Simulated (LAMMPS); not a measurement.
MD of MoS2 (2H) at zero pressure over temperature, 672 atoms; each row names its start.

Method: classical MD, pair style rebomos, file MoS.rebomos, run in LAMMPS.

```
T (K), start                                                                    state                    volume                  enthalpy  first peak of g(r), Mo-S  coordination number of Mo by S
-------------  ----------------------------------------------------------------------  ------------------------  ------------------------  ------------------------  ------------------------------
100, crystal                                      crystal; no diffusion seen in 21 ps  17.6725 ± 0.0005 Å³/atom  -7.1689 ± 0.0001 eV/atom       2.45 Å, height 24.9        6.00 (counted to 3.22 Å)
200, crystal                                      crystal; no diffusion seen in 21 ps    17.721 ± 0.001 Å³/atom  -7.1429 ± 0.0001 eV/atom       2.45 Å, height 20.2        6.00 (counted to 3.22 Å)
300, crystal                                      crystal; no diffusion seen in 21 ps    17.764 ± 0.001 Å³/atom  -7.1168 ± 0.0002 eV/atom       2.45 Å, height 17.5        6.00 (counted to 3.22 Å)
900, crystal                                      crystal; no diffusion seen in 21 ps    18.130 ± 0.007 Å³/atom  -6.9637 ± 0.0007 eV/atom       2.45 Å, height 10.9        6.00 (counted to 3.22 Å)
1200, crystal                                     crystal; no diffusion seen in 21 ps      18.34 ± 0.02 Å³/atom  -6.8866 ± 0.0009 eV/atom        2.45 Å, height 9.5        6.00 (counted to 3.14 Å)
1500, crystal  solid that has left the starting structure; no diffusion seen in 21 ps      18.57 ± 0.03 Å³/atom  -6.8122 ± 0.0005 eV/atom        2.46 Å, height 8.6        6.00 (counted to 3.14 Å)
1800, crystal                     slow or partial motion within 21 ps, no clear phase      18.81 ± 0.03 Å³/atom    -6.734 ± 0.001 eV/atom        2.46 Å, height 8.0        6.00 (counted to 3.18 Å)
2100, crystal                     slow or partial motion within 21 ps, no clear phase      19.06 ± 0.02 Å³/atom    -6.663 ± 0.001 eV/atom        2.46 Å, height 7.6        6.00 (counted to 3.10 Å)
2400, crystal                                               solid with sliding layers      19.21 ± 0.05 Å³/atom    -6.587 ± 0.001 eV/atom        2.46 Å, height 7.1        6.00 (counted to 3.06 Å)
```

Caution (rows 900, crystal; 1200, crystal; 2400, crystal): a run this short can hold a crystal over, or a liquid under, the potential's own melting point, which these runs don't give.

Caution (row 1800, crystal): enthalpy drifts during the constant-pressure average: a transition or slow ageing; fluctuation values are void.

From the crystal rows between 100 and 300 K, estimate the mean linear expansion coefficient and the heat capacity. The slope of ln V over three gives 8.7 × 10^-6 /K, and dH/dT = 3.0 kB/atom. Nuclei are classical here, so the heat capacity stays near 3 kB/atom, where a real crystal's falls off below its Debye temperature.

At 2400 K the atoms diffuse, but Mo keeps its six S neighbours and neither enthalpy nor volume jumps: whole layers slide over each other, and the crystal has not melted. Nor has it at 1500 to 2100 K, whatever the state column leaves open: Mo keeps its six S neighbours there too, and volume and enthalpy rise smoothly. At 2100 K Mo and S leave their sites by the same mean distance, 2.59 Å, as sliding layers do.

States go by the mean squared displacement: a species diffuses where it passes 1.5 Å², still rises and gives D over 1e-6 cm²/s; a crystal has left its structure where atoms lie 0.35 Å off their sites on average or a cubic box changes its shape by 3 %, or the axial ratios of another lie 8 % off the starting cell's, which the potential's own relaxation can also do.

The ± values are statistical; the model's systematic error is not in them.
